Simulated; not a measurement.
The parent structure is BeTe in the zinc blende structure (space group F-43m, No. 216).

```
BeTe
1.0
    0.00000     2.83188     2.83188
    2.83188     0.00000     2.83188
    2.83188     2.83188     0.00000
Te Be
1 1
Direct
  0.75000   0.75000   0.75000
  0.00000   0.00000   0.00000
```

Cartesian axes are those of the cell as printed.

All numbers come from DFT with PBE, PAW potentials and a 420 eV plane-wave cutoff, spin-orbit coupling left out, earlier PAW set.

Base values:

The band gap comes out as 2.03 eV.

The change: a pure shear with ε_xz = ε_zx = 0.0133; the atoms relax in the strained cell.

Problem. How does this affect the band gap and energy relative to the base?

Solution. The band gap drops by 0.15 eV, from 2.03 eV to 1.88 eV; the energy goes up by 2.5 meV/atom.

With Te present, leaving out spin-orbit coupling can change the band edges. No phonon test of stability was made.
